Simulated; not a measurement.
A 111-atom cell of O vacancy in Nb2O5 (C2/c), charge +2, off equilibrium (a step of a relaxation). All values below come from PBE, PAW (plane waves to 420 eV). 2×2×2 shifted k-points, no spin polarisation. The relaxation began from host sites, with small random moves.

```
111
Lattice="12.880 0.000 0.079 0.000 9.891 0.000 -2.743 0.000 10.947" Properties=species:S:1:pos:R:3 pbc="T T T"
Nb     1.465     1.201     1.391
Nb     0.875     3.898     4.050
Nb     3.567     1.259     4.103
Nb     4.291     3.672     1.373
Nb     7.200     1.268     4.182
Nb     7.918     3.674     1.440
Nb    10.722     1.201     1.417
Nb    10.022     3.715     4.157
O     -0.334     0.566     1.370
O     -0.964     4.289     4.180
O      0.771     2.728     2.679
O      1.752     0.322     3.455
O      2.463     4.612     0.711
O      3.281     2.144     2.061
O      2.426     2.724     4.811
O      4.981     0.261     0.119
O      4.274     4.713     2.855
O      5.382     1.910     4.151
O      6.097     3.037     1.412
O      7.214     0.253     2.693
O      6.533     4.698     5.427
O      8.916     2.142     0.762
O      8.236     2.810     3.514
O      9.043     0.339     4.839
O      9.735     4.609     2.100
O     10.748     2.207     2.917
O     11.419     2.729     0.162
Nb     0.130     1.031     7.249
Nb    -0.595     3.764     9.622
Nb     2.303     1.299     9.604
Nb     2.889     3.692     6.816
Nb     5.886     1.268     9.655
Nb     6.521     3.685     6.916
Nb     9.306     1.209     6.875
Nb     8.659     3.748     9.625
O     -1.648     0.644     6.774
O     -2.393     4.391     9.575
O     -1.274     2.230    10.852
O     -0.591     2.732     8.106
O      0.383     0.313     8.942
O      1.028     4.516     6.146
O      1.858     2.122     7.489
O      1.241     2.803    10.252
O      3.579     0.236     5.593
O      2.897     4.683     8.309
O      4.073     1.945     9.632
O      4.699     3.043     6.853
O      5.861     0.253     8.164
O      5.160     4.690    10.897
O      7.552     2.145     6.232
O      6.861     2.805     8.961
O      7.684     0.327    10.307
O      8.352     4.617     7.567
O      9.359     2.210     8.366
O     10.091     2.730     5.656
Nb     1.460     6.144     1.353
Nb     0.772     8.657     4.099
Nb     3.651     6.261     4.086
Nb     4.285     8.622     1.367
Nb     7.255     6.215     4.178
Nb     7.915     8.627     1.441
Nb    10.717     6.142     1.426
Nb    10.042     8.693     4.154
O     -0.336     5.494     1.391
O     -1.025     9.346     4.121
O      0.104     7.159     5.380
O      0.745     7.679     2.605
O      1.778     5.359     3.391
O      2.449     9.556     0.693
O      3.266     7.089     2.039
O      2.597     7.763     4.781
O      4.966     5.194     0.114
O      4.262     9.645     2.859
O      5.434     6.883     4.159
O      6.085     7.991     1.403
O      7.226     5.198     2.692
O      6.535     9.643     5.436
O      8.904     7.088     0.759
O      8.232     7.752     3.493
O      9.061     5.268     4.832
O      9.731     9.558     2.093
O     10.735     7.163     2.910
O     11.417     7.662     0.173
Nb     0.089     6.131     6.866
Nb    -0.641     8.603     9.652
Nb     2.227     6.218     9.580
Nb     2.945     8.613     6.843
Nb     5.851     6.211     9.658
Nb     6.546     8.614     6.920
Nb     9.349     6.149     6.886
Nb     8.647     8.669     9.630
O     -1.703     5.499     6.841
O     -2.397     9.312     9.573
O     -1.340     7.120    10.801
O     -0.595     7.658     8.119
O      0.400     5.281     8.920
O      1.049     9.634     6.218
O      1.913     7.090     7.503
O      1.210     7.744    10.265
O      3.549     5.178     5.545
O      2.904     9.658     8.326
O      4.029     6.853     9.606
O      4.726     7.968     6.888
O      5.845     5.198     8.163
O      5.172     9.646    10.898
O      7.538     7.087     6.236
O      6.848     7.751     8.967
O      7.672     5.279    10.308
O      8.377     9.562     7.565
O      9.358     7.162     8.378
O     10.044     7.668     5.642
```

Question: Which atoms (counted from 1) feel the largest forces, and how much energy is released by the end of this relaxation?

Answer: 
| atom | Fx | Fy | Fz | size (eV/Å) |
|---|---|---|---|---|
| Nb56 | -0.15 | -0.41 | 0.83 | 0.94 |
| Nb85 | -0.40 | -0.71 | 0.45 | 0.93 |
| O94 | 0.05 | 0.46 | -0.65 | 0.80 |
| Nb28 | -0.47 | 0.04 | -0.54 | 0.72 |
| Nb2 | -0.16 | -0.54 | 0.43 | 0.71 |
Relaxation lowers the energy by 0.23 eV.
